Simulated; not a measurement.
Worked example: self-consistent single point of SiO2 (P4_2/mnm, 6 atoms in the cell) in the unnamed code.

Computed with PBE0, PAW files made with PBE (plane waves; the unnamed code).

```
SiO2
1.0
    4.27000     0.00000     0.00000
    0.00000     4.27000     0.00000
    0.00000     0.00000     2.71692
Si O
2 4
Cartesian
  2.13500   2.13500   1.35846
  0.00000   0.00000   0.00000
  2.95979   2.95979   0.00000
  1.31021   1.31021   0.00000
  3.44521   0.82479   1.35846
  0.82479   3.44521   1.35846
```

Reference input (self-consistent single point, DFT, PBE0, plane waves, PAW files made with PBE): basis.ecutwfc = 420 eV; kpoints.mp_grid.grid = 5 5 8; hamiltonian.xc = pbe0; hamiltonian.pseudopotentials = {kind: paw} (the program's default PAW files); scf.occupations.method = fixed. This run's input differs from it in these lines:

Unnamed-code input:
```diff
@@ -17,3 +17,4 @@
   mp_grid:
-    grid: [5, 5, 8]
+    grid: [4, 4, 6]
+    shift: [0.5, 0.5, 0.5]
 hamiltonian:
```

Log, with long lists cut:

```
   [... inner SCF lines left out ...]
SCF 1 stopped early in 4 iterations: F = -3547.029635 eV  dr2 = 1.69e-3
Functional: x = 0.75 pbe(κ = 0.804, μ = 0.2195149727645171) + 0.25 exact, c = pbe(β = 0.06672455060314922)
Exchange kernel: α = 0.2500, full range, Wigner–Seitz truncation, v(0) = 9689.6839 eV·Å³, q-mesh 4×4×6, nearest image of the exchange supercell L = 16.30 Å, …
SCF 2 stopped early in 5 iterations: F = -3548.376484 eV  dr2 = 4.16e-6
hybrid outer 1: dexx = +1.451e-2 eV, tail = 3.17e-5 eV
Exchange kernel: α = 0.2500, full range, Wigner–Seitz truncation, v(0) = 9689.6839 eV·Å³, q-mesh 4×4×6, nearest image of the exchange supercell L = 16.30 Å, …
SCF 3 converged in 4 iterations: F = -3548.376615 eV  dr2 = 2.84e-9
hybrid outer 2: dexx = +3.458e-7 eV, tail = 1.29e-8 eV, Δε = 2.01e-3 eV (about 5.49e-5 eV left of the loop's levels), ΔF = 6.23e-4 eV/Å (tail 1.77e-4)
hybrid SCF converged: 2 outer / 9 inner (+4 warm-up), last move |dexx| = 3.46e-7 eV, tail = 1.29e-8 eV
Stability not checked (fock_operator)
Free energy (F): -3548.376616 eV
Frozen-core exchange: fock
Internal energy: -3548.376616 eV  (E = F + TS)
E sigma→0 (E₀):  -3548.376616 eV
Fermi energy:    7.518397 eV
--- Forces (eV/Å), atoms counted from 1 ---
  atom   1  Si    -0.00000000    -0.00000000     0.00000000
  atom   2  Si    -0.00000000     0.00000000     0.00000000
  atom   3  O     -0.24166009    -0.24166009     0.00000000
  atom   4  O      0.24166009     0.24166009     0.00000000
  atom   5  O      0.24166009    -0.24166009     0.00000000
  atom   6  O     -0.24166009     0.24166009     0.00000000
--- Stress (GPa, compression-positive) ---
      -17.200468       0.000000       0.000000
        0.000000     -17.200468       0.000000
        0.000000       0.000000     -21.929221
  P = ⅓ Tr σ = -18.7767 GPa (-187.767 kbar)
  The stress holds the Pulay correction. Without it, at fixed plane waves, as pw.x and ABINIT print it: P = -19.1071 GPa
```

The run converged, with 13 iterations in all over 3 SCF loops. Against the reference run the free energy stays essentially unchanged (within 1 meV/atom), the pressure stays at -18.78 GPa, the largest force stays at 0.342 eV/Å and the gap on the mesh goes from 7.395 to 8.504 eV.

The starting cell comes from a database of computed structures (which also holds hypothetical and non-ambient phases and stackings), without a prior relaxation at this level. Its lattice was rescaled by a random factor within 2.5 % of one. The unnamed code's pressure includes its estimate of the finite-basis (Pulay) stress. Another mesh or the band path of this cell gives a smaller gap, so this value is not converged in the mesh.
